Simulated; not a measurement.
**Unnamed-code run on FeTe (P4/nmm, 4 atoms in the cell): self-consistent single point**

Computed with LDA (PW92), default PAW files made with PBE (plane waves; the unnamed code).

The input file:

Unnamed-code input:
```yaml
crystal:
  lattice:
    - [3.645042, 0.000000, 0.000000]
    - [0.000000, 3.645042, 0.000000]
    - [0.000000, 0.000000, 6.494966]
  atoms:
    - { symbol: Fe, position: [0.500000, 0.500000, 0.000000], spin: 4.0 }
    - { symbol: Fe, position: [0.000000, 0.000000, 0.000000], spin: 4.0 }
    - { symbol: Te, position: [0.000000, 0.500000, 0.720310] }
    - { symbol: Te, position: [0.500000, 0.000000, 0.279690] }
basis:
  ecutwfc: 30.9 Ry
kpoints:
  mp_grid: { grid: [7, 7, 3] }
hamiltonian:
  xc: lda
  pseudopotentials: { kind: paw }
magnetization:
  spin_polarized: true
scf:
  occupations: { method: fermi_dirac, width: 0.0073 Ry }
output:
  forces: true
  eigenvalues: true
  stress: true
```

The program printed (abridged):

```
WARN dft: RAYON_NUM_THREADS=1 ignored (pool sized by the plan → 1); use --threads N
Pseudopotentials: kind: paw
Pseudopotential: Fe, paw, valence charge 16
Pseudopotential: Te, paw, valence charge 16
Crystal: 4 atoms, lattice volume = 86.294 Å³
Basis set: ecut = 420.4159175005146 eV, 1693 PW (Γ)
Bands: 44, of which v1, the nominal top of the filled ones, is band 32 counted from 1 (31 counted from 0)
Symmetry: 16 space group operations
Space group: P4/nmm (ITA 129), of the structure as read, at distance tolerance 4.4e-5 Å
Magnetic group: BNS 129.411 (UNI 1071), of the structure as read, at distance tolerance 4.4e-5 Å
k-points: 20 of 147
PAW frozen core: Fe, regenerated for the run's functional, and the local potential with it
PAW frozen core: Te, regenerated for the run's functional, and the local potential with it
Initial density: superposition of atomic densities (chi_scale 0.1, normalization cell)
Starting moments: Σ|m| = 8 μB on 2 of 4 sites
Initial wavefunctions: pseudopotential atomic-orbital guess
Eigensolver: davidson
Functional: x = slater, c = lda
SCF iter   1: F=—  HF=-22494.585370 eV  |F-HF|=—  |Δ(HF+E_count)|=         —  Δρ=1.14e-1 (↑1.14e-1 ↓1.02e-1)  dr2=4.33e0  dr2_m=8.98e0  M=3.787 μB ∫|m|=4.123 μB  β_m=0.30  ethr=3.10e-3  ⟨swp⟩=7.8  Hψ=7351  notcnv=0  defer=3
Mixer restart at iter 1: flushing history
all-band conjugate gradients solve this SCF's bands
preconditioner: auto → Kerker (q_TF=auto, 2.596 Å⁻¹)
spin=Collinear: Kerker preconditioning applied to the charge; magnetization (m = ρ↑ − ρ↓) channel mixes plain (no charge-response kernel on spin).
SCF iter   2: F=—  HF=-22494.275373 eV  |F-HF|=—  |Δ(HF+E_count)|=   3.10e-1  Δρ=8.22e-2 (↑7.41e-2 ↓8.22e-2)  dr2=4.34e0  dr2_m=4.68e0  M=3.698 μB ∫|m|=4.027 μB  β_m=0.65  ethr=3.10e-3  ⟨swp⟩=2.0  Hψ=2300  notcnv=0  defer=59
SCF iter   3: F=—  HF=-22494.962923 eV  |F-HF|=—  |Δ(HF+E_count)|=   6.88e-1  Δρ=3.63e-2 (↑3.63e-2 ↓1.14e-2)  dr2=1.44e0  dr2_m=2.44e-1  M=3.229 μB ∫|m|=3.483 μB  β_m=0.59  ethr=3.10e-3  ⟨swp⟩=3.5  Hψ=3553  notcnv=0  defer=101
SCF iter   4: F=—  HF=-22494.461094 eV  |F-HF|=—  |Δ(HF+E_count)|=   5.02e-1  Δρ=1.12e-2 (↑1.12e-2 ↓4.05e-3)  dr2=8.02e-1  dr2_m=1.66e-2  M=3.269 μB ∫|m|=3.531 μB  β_m=0.61  ethr=2.26e-3  ⟨swp⟩=2.2  Hψ=3277  notcnv=0  defer=102
SCF iter   5: F=—  HF=-22494.370959 eV  |F-HF|=—  |Δ(HF+E_count)|=   9.01e-2  Δρ=1.70e-2 (↑7.77e-3 ↓1.70e-2)  dr2=1.03e-1  dr2_m=1.15e-1  M=3.619 μB ∫|m|=3.851 μB  β_m=0.81  ethr=1.25e-3  ⟨swp⟩=2.4  Hψ=2088  notcnv=0  defer=102
SCF iter   6: F=—  HF=-22494.415426 eV  |F-HF|=—  |Δ(HF+E_count)|=   4.45e-2  Δρ=3.20e-3 (↑3.20e-3 ↓2.70e-3)  dr2=3.22e-2  dr2_m=5.76e-3  M=3.750 μB ∫|m|=4.006 μB  β_m=0.83  ethr=1.61e-4  ⟨swp⟩=2.0  Hψ=2709  notcnv=0  defer=102
SCF iter   7: F=—  HF=-22494.411111 eV  |F-HF|=—  |Δ(HF+E_count)|=   4.32e-3  Δρ=3.29e-3 (↑2.16e-3 ↓3.29e-3)  dr2=3.82e-2  dr2_m=3.79e-4  M=3.814 μB ∫|m|=4.082 μB  β_m=0.92  ethr=5.03e-5  ⟨swp⟩=2.0  Hψ=2389  notcnv=0  defer=102
SCF iter   8: F=—  HF=-22494.408474 eV  |F-HF|=—  |Δ(HF+E_count)|=   2.64e-3  Δρ=8.12e-4 (↑2.32e-4 ↓8.12e-4)  dr2=7.19e-4  dr2_m=2.00e-4  M=3.842 μB ∫|m|=4.110 μB  β_m=0.95  ethr=5.03e-5  ⟨swp⟩=1.9  Hψ=1997  notcnv=0  defer=102
SCF iter   9: F=—  HF=-22494.408468 eV  |F-HF|=—  |Δ(HF+E_count)|=   5.95e-6  Δρ=3.51e-4 (↑3.51e-4 ↓2.34e-4)  dr2=1.84e-5  dr2_m=6.50e-5  M=3.839 μB ∫|m|=4.105 μB  β_m=0.98  ethr=1.12e-6  ⟨swp⟩=2.0  Hψ=2061  notcnv=0  defer=102
SCF iter  10: F=—  HF=-22494.408463 eV  |F-HF|=—  |Δ(HF+E_count)|=   5.48e-6  Δρ=3.72e-4 (↑1.20e-4 ↓3.72e-4)  dr2=9.22e-5  dr2_m=4.59e-5  M=3.838 μB ∫|m|=4.103 μB  β_m=0.98  ethr=2.88e-8  ⟨swp⟩=2.1  Hψ=2741  notcnv=0  defer=102
SCF iter  11: F=—  HF=-22494.408458 eV  |F-HF|=—  |Δ(HF+E_count)|=   4.43e-6  Δρ=1.15e-4 (↑4.17e-5 ↓1.15e-4)  dr2=8.29e-6  dr2_m=4.69e-6  M=3.838 μB ∫|m|=4.104 μB  β_m=0.99  ethr=2.88e-8  ⟨swp⟩=2.0  Hψ=2191  notcnv=0  defer=102
SCF iter  12: F=—  HF=-22494.408458 eV  |F-HF|=—  |Δ(HF+E_count)|=   4.15e-7  Δρ=1.45e-5 (↑4.26e-6 ↓1.45e-5)  dr2=1.83e-7  dr2_m=6.34e-8  M=3.838 μB ∫|m|=4.104 μB  β_m=0.96  ethr=1.29e-8  ⟨swp⟩=1.6  Hψ=1991  notcnv=0  defer=102
SCF iter  13: F=—  HF=-22494.408458 eV  |F-HF|=—  |Δ(HF+E_count)|=   5.41e-9  Δρ=1.92e-6 (↑1.92e-6 ↓1.09e-6)  dr2=4.73e-9  dr2_m=1.06e-9  M=3.838 μB ∫|m|=4.104 μB  β_m=0.98  ethr=2.87e-10  ⟨swp⟩=1.9  Hψ=2124  notcnv=0  defer=102
SCF iter  14: F=-22494.408458 eV  HF=-22494.408458 eV  |F-HF|=3.97e-9  |Δ(HF+E_count)|=  5.02e-10  Δρ=1.17e-6 (↑9.75e-7 ↓1.17e-6)  dr2=4.26e-9  dr2_m=1.68e-11  M=3.838 μB ∫|m|=4.104 μB  ethr=7.39e-12  ⟨swp⟩=8.7  Hψ=6614  notcnv=0
SCF 1 converged in 14 iterations: F = -22494.408458 eV  dr2 = 4.26e-9
SCF converged after 14 iterations
Magnetization: 3.8384 μB (33.9192 up, 30.0808 down)
Absolute magnetization: 4.1104 μB (∫|ρ↑−ρ↓|, with the PAW one-centre terms)
Spin contamination: 0.1069 ħ² per cell (⟨S²⟩ above its minimum at these occupations)
Per-site moments (μB) at R_I (Å): [(1.91327513021099, 1.0614591629338326), (1.913275130210991, 1.0614591629338326), (-0.03521510576545139, 1.0614591629338326), (-0.03521510576545139, 1.0614591629338326)]
Free energy (F): -22494.408458 eV
Harris-Foulkes:  -22494.408458 eV  (|F-HF|=3.97e-9)
Internal energy: -22494.303107 eV  (E = F + TS)
E sigma→0 (E₀):  -22494.355782 eV
Entropy (-TS):   -0.105351 eV (-26.338 meV/atom)
Fermi energy:    11.739217 eV
--- Per-component energies (eV) ---
  E_band       = -1078.011145
  E_kinetic    = 1067.613437
  E_local      = -9478.893415  (includes V_loc(G=0)·N_el)
  E_nonlocal   = -160.436410
  E_hartree    = 4686.458555
  E_xc         = -481.525491
  E_vxc        = -512.383914  (∫ρ·V_xc dr)
  E_paw        = -11634.152852  (= ΣΔE_a)
  E_vpaw       = -1366.824052  (= ΣTr[D̂ρ^β])
  E_aug_tail   = 0.001344  (compensation charges beyond the density's cutoff)
  E_ewald      = -6495.528668
  E_core_change = 2.160394  (= ΣΔE_core)
  E_smearing   = -0.105351  (= −TS)
  E_closure    = 0.000000  (closes the sum)
  Σ components = -22494.408458   (vs F -22494.408458, Δ=0.00e0)
--- Forces (eV/Å), atoms counted from 1 ---
  atom   1  Fe     0.00000000     0.00000000    -0.00000000
  atom   2  Fe     0.00000000     0.00000000     0.00000000
  atom   3  Te     0.00000000     0.00000000     0.71065553
  atom   4  Te     0.00000000     0.00000000    -0.71065553
  max |Σ_I F_I| component: 1.11e-16 eV/Å
--- Stress (GPa, compression-positive) ---
       -6.300573       0.000000       0.000000
        0.000000      -6.300573       0.000000
        0.000000       0.000000      -6.848686
  P = ⅓ Tr σ = -6.4833 GPa (-64.833 kbar)
  The stress holds the Pulay correction. Without it, at fixed plane waves, as pw.x and ABINIT print it: P = -6.5566 GPa
--- Band table (eV; the first three rows and the last of 40) ---
  k-point 0 ↑: bands = ["-75.5412", "-75.5018", "-42.0972", "-42.0972", "-41.9341", "-41.9341", "-41.9190", "-41.8809", "-25.3342", "-25.3311", "-25.3101", "-25.3086", "-25.2865", "-25.2865", "-25.2834", "-25.2834", "-25.2638", "-25.2632", [...]
  k-point 1 ↑: bands = ["-75.5412", "-75.5018", "-42.0972", "-42.0972", "-41.9341", "-41.9341", "-41.9190", "-41.8809", "-25.3335", "-25.3318", "-25.3099", "-25.3087", "-25.2871", "-25.2871", "-25.2828", "-25.2828", "-25.2639", "-25.2631", [...]
  k-point 2 ↑: bands = ["-75.5393", "-75.5037", "-42.0897", "-42.0891", "-41.9428", "-41.9422", "-41.9171", "-41.8827", "-25.3322", "-25.3294", "-25.3106", "-25.3092", "-25.2869", "-25.2863", "-25.2842", "-25.2835", "-25.2630", "-25.2625", [...]
  k-point 19 ↓: bands = ["-73.4251", "-73.4230", "-40.0545", "-40.0458", "-39.9463", "-39.9442", "-39.8467", "-39.8378", "-25.3276", "-25.3275", "-25.3238", "-25.3237", "-25.2978", "-25.2976", "-25.2934", "-25.2933", "-25.2638", "-25.2638", [...]
```

The run converged in 14 iterations.

The starting cell comes from a database of computed structures (which also holds hypothetical and non-ambient phases and stackings), without a prior relaxation at this level. Its lattice was rescaled by up to half a per cent. Spin-orbit coupling is off. The magnetic order is the one reached from the typed start; others were not searched systematically. With a pressure of about -6 GPa the cell is away from its equilibrium volume at this level. The unnamed code's pressure includes its estimate of the finite-basis (Pulay) stress.
